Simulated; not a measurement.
MoS2 in the 2Ha stacking (Mo directly above Mo in neighbouring layers, unlike the 2Hc stacking of natural molybdenite, which has the same space group; P6₃/mmc, No. 194, 6 atoms in the cell; start mp-1018809) was calculated with r²SCAN+rVV10 (PAW).

Numerical settings: plane-wave cutoff 500 eV, 18×18×4 k mesh (along the axes of the cell as run), Fermi–Dirac smearing 0.05 eV, no spin polarisation, scalar-relativistic PAW data made under PBE.

Cell (relaxed at this level):

Space group P6₃/mmc (No. 194); a = 3.176 Å, b = 3.176 Å, c = 12.516 Å, α = 90.00°, β = 90.00°, γ = 120.00°

```
atom  site  symmetry       x       y       z
----  ----  --------  ------  ------  ------
Mo      2b      -6m2  0.0000  0.0000  0.2500
S       4f       3m.  0.3333  0.6667  0.1258
```

Question: Give the computed band gap.

Answer: 
band gap: 1.04 eV (on the SCF k mesh)

Note: the relaxation could not lower the start's symmetry, so the cell can be a saddle point above a distorted one.

Spin–orbit coupling is not included.

The result took around 6 core-minutes (rough).

A start named mp-… is a Materials Project structure, which need not be a measured phase.

The program is a code for electronic structure.
